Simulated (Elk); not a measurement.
# Worked example: self-consistent single point of LiLaO3 (Pm-3m, 5 atoms in the cell) in Elk

Method of the run: PBEsol, all-electron FP-LAPW, Elk's shipped species files, APW+lo basis with extra local orbitals in Elk 10.2.4.

This input was run:

```
tasks
  0

xctype
  22

rgkmax
  7.5

gmaxvr
  14.0

nxlo
  2

lorbcnd
  .true.

lmaxi
  3

stype
  3

swidth
  0.00367493

scale
  7.223723776

avec
    1.0000000000    0.0000000000    0.0000000000
    0.0000000000    1.0000000000    0.0000000000
    0.0000000000    0.0000000000    1.0000000000

sppath
  'species/'

atoms
  3   : nspecies
  'Li.in'   : spfname
  1   : natoms; atposl, bfcmt below
  0.5000000000  0.5000000000  0.5000000000    0.0 0.0 0.0
  'La.in'   : spfname
  1   : natoms; atposl, bfcmt below
  0.0000000000  0.0000000000  0.0000000000    0.0 0.0 0.0
  'O.in'   : spfname
  3   : natoms; atposl, bfcmt below
  0.5000000000  0.5000000000  0.0000000000    0.0 0.0 0.0
  0.0000000000  0.5000000000  0.5000000000    0.0 0.0 0.0
  0.5000000000  0.0000000000  0.5000000000    0.0 0.0 0.0

ngridk
  6 6 6
```

Log, with long lists cut:

```
│ Elk code version 10.2.4 │

All units are atomic (Hartree, Bohr, etc.)

│ Ground-state run starting from atomic densities │

Lattice vectors :
   7.223723776       0.000000000       0.000000000
   0.000000000       7.223723776       0.000000000
   0.000000000       0.000000000       7.223723776

Unit cell volume      :    376.9496919
Brillouin zone volume :   0.6580459377

Muffin-tin inner radius fraction :   0.1000000000E-01

Nuclei treated as point charges

Species :    1 (Li)
 parameters loaded from : Li.in
 name : lithium
 nuclear charge    :   -3.000000000
 electronic charge :    3.000000000
 atomic mass :    12652.66897
 muffin-tin radius :    1.780930944
 number of radial points in muffin-tin :    297
 atomic positions (lattice), magnetic fields (Cartesian) :
   1 :   0.00000000  0.00000000  0.00000000    0.00000000  0.00000000  0.00000000

Species :    2 (La)
 parameters loaded from : La.in
 name : lanthanum
 nuclear charge    :   -57.00000000
 electronic charge :    57.00000000
 atomic mass :    253209.2364
 muffin-tin radius :    2.800000000
 number of radial points in muffin-tin :    697
 atomic positions (lattice), magnetic fields (Cartesian) :
   1 :   0.50000000  0.50000000  0.50000000    0.00000000  0.00000000  0.00000000

Species :    3 (O)
 parameters loaded from : O.in
 name : oxygen
 nuclear charge    :   -8.000000000
 electronic charge :    8.000000000
 atomic mass :    29165.12202
 muffin-tin radius :    1.780930944
 number of radial points in muffin-tin :    297
 atomic positions (lattice), magnetic fields (Cartesian) :
   1 :   0.00000000  0.00000000  0.50000000    0.00000000  0.00000000  0.00000000
   2 :   0.50000000  0.00000000  0.00000000    0.00000000  0.00000000  0.00000000
   3 :   0.00000000  0.50000000  0.00000000    0.00000000  0.00000000  0.00000000

Total number of atoms per unit cell :    5

Spin treatment :
 spin-unpolarised

Number of Bravais lattice symmetries :   48
   [... lines left out ...]
Maximum |G| for potential and density :    14.00000000
 potential will be trimmed for |G| > 2 gkmax
Constant for pseudocharge density :   10
Radial integration step length :    4

G-vector grid sizes :     35    35    35
Number of G-vectors :    17461

Maximum angular momentum used for
 APW functions                      :    8
 outer part of muffin-tin           :    6
 inner part of muffin-tin           :    3

Total nuclear charge    :   -84.00000000
Total core charge       :    52.00000000
Total valence charge    :    32.00000000
Total excess charge     :    0.000000000
Total electronic charge :    84.00000000

Effective Wigner radius, rₛ :    1.023226625

Number of empty states         :   20
Total number of valence states :   36
Total number of core states    :   52

Conduction state local-orbitals added automatically
Total number of local-orbitals :  342

Exchange-correlation functional :     22     0     0
 PBEsol, Phys. Rev. Lett. 100, 136406 (2008)
 gradient requirement :    1
 generalised gradient approximation (GGA)

Smearing type :    3
 Fermi-Dirac
Smearing width :   0.3674930000E-02
Effective electronic temperature (K) :    1160.451112

Mixing type :    3
 Broyden mixing, J. Phys. A: Math. Gen. 17, L317 (1984)

Kohn-Sham potential initialised from atomic data
│ Self-consistent loop started │
│ Loop number : 1 │
 total energy                :     -8732.95886238
│ Loop number : 2 │
 total energy                :     -8733.02274866
RMS change in Kohn-Sham potential (target) :    11.86057213     (  0.1000000000E-05)
Absolute change in total energy (target)   :   0.6388627945E-01 (  0.1000000000E-03)
│ Loop number : 3 │
 total energy                :     -8730.04999109
RMS change in Kohn-Sham potential (target) :    6.739312776     (  0.1000000000E-05)
Absolute change in total energy (target)   :    2.956786004     (  0.1000000000E-03)
│ Loop number : 4 │
 total energy                :     -8729.15573265
RMS change in Kohn-Sham potential (target) :    2.278625149     (  0.1000000000E-05)
Absolute change in total energy (target)   :    1.633454937     (  0.1000000000E-03)
│ Loop number : 5 │
 total energy                :     -8727.71048865
RMS change in Kohn-Sham potential (target) :   0.5803795744     (  0.1000000000E-05)
Absolute change in total energy (target)   :    1.853607741     (  0.1000000000E-03)
   [... lines left out ...]
Absolute change in total energy (target)   :   0.1376953443E-02 (  0.1000000000E-03)
│ Loop number : 13 │
 total energy                :     -8727.12630388
RMS change in Kohn-Sham potential (target) :   0.1788867476E-04 (  0.1000000000E-05)
Absolute change in total energy (target)   :   0.2067261623E-02 (  0.1000000000E-03)
│ Loop number : 14 │
 total energy                :     -8727.12656498
RMS change in Kohn-Sham potential (target) :   0.2962544102E-05 (  0.1000000000E-05)
Absolute change in total energy (target)   :   0.7779153984E-03 (  0.1000000000E-03)
│ Loop number : 15 │
 total energy                :     -8727.12660953
RMS change in Kohn-Sham potential (target) :   0.1277568176E-05 (  0.1000000000E-05)
Absolute change in total energy (target)   :   0.2390346472E-03 (  0.1000000000E-03)
│ Loop number : 16 │
 total energy                :     -8727.12660283
RMS change in Kohn-Sham potential (target) :   0.9475929197E-06 (  0.1000000000E-05)
Absolute change in total energy (target)   :   0.5305104241E-04 (  0.1000000000E-03)
Convergence targets achieved

│ Loop number : 17 │

Energies :
 Fermi                       :     0.224456753026
 sum of eigenvalues          :     -5352.86203405
 electron kinetic            :      9321.07546453
 core electron kinetic       :      9209.02369198
 Coulomb                     :     -17820.6626128
 Coulomb potential           :     -14375.0937384
 nuclear-nuclear             :     -688.931614743
 electron-nuclear            :     -19888.3682577
 Hartree                     :      2756.63725966
 Madelung                    :     -10633.1157436
 xc potential                :     -298.843760171
 exchange                    :     -222.970354300
 correlation                 :     -4.56201962057
 electron entropic           :    -0.705502882467E-02
 total energy                :     -8727.12657724

Density of states at Fermi energy :    167.4635226
 (states/Hartree/unit cell)

Estimated indirect band gap :   0.1378532568E-02
 from k-point     18 to k-point      2
Estimated direct band gap   :   0.1671628125E-02
 at k-point     18

Charges :
 core                        :    52.00000000
 valence                     :    32.00000000
 interstitial                :    4.807460229
 muffin-tins (core leakage)
  species :    1 (Li)
   atom    1                 :    2.341738166     (   0.000000000    )
  species :    2 (La)
   atom    1                 :    54.46009472     (  0.2217245579E-03)
  species :    3 (O)
   atom    1                 :    7.463568961     (  0.1111137804E-07)
   atom    2                 :    7.463568961     (  0.1111137804E-07)
   atom    3                 :    7.463568961     (  0.1111137804E-07)
 total in muffin-tins        :    79.19253977
 total calculated charge     :    84.03424963
 total charge                :    84.00000000
 error                       :   0.3424962687E-01

│ Self-consistent loop stopped │
```

The run converged in 17 iterations. The count includes the last loop, which Elk runs after its targets are met.

The starting cell comes from a database of computed structures (which also holds hypothetical and non-ambient phases and stackings), without a prior relaxation at this level. Values depend on the basis (sphere radii, cutoffs, local orbitals), which need not be converged. The log's line on a gap gives a spacing of levels on this mesh, which the program prints for metals too. With Li⁺ and La³⁺, the oxygen 2p bands are left partly empty. Only a spin-unpolarised state was run, so a magnetic state may lie lower. The integrated charge is off by 0.034 electrons, so the total energy is not precise to the digits printed.
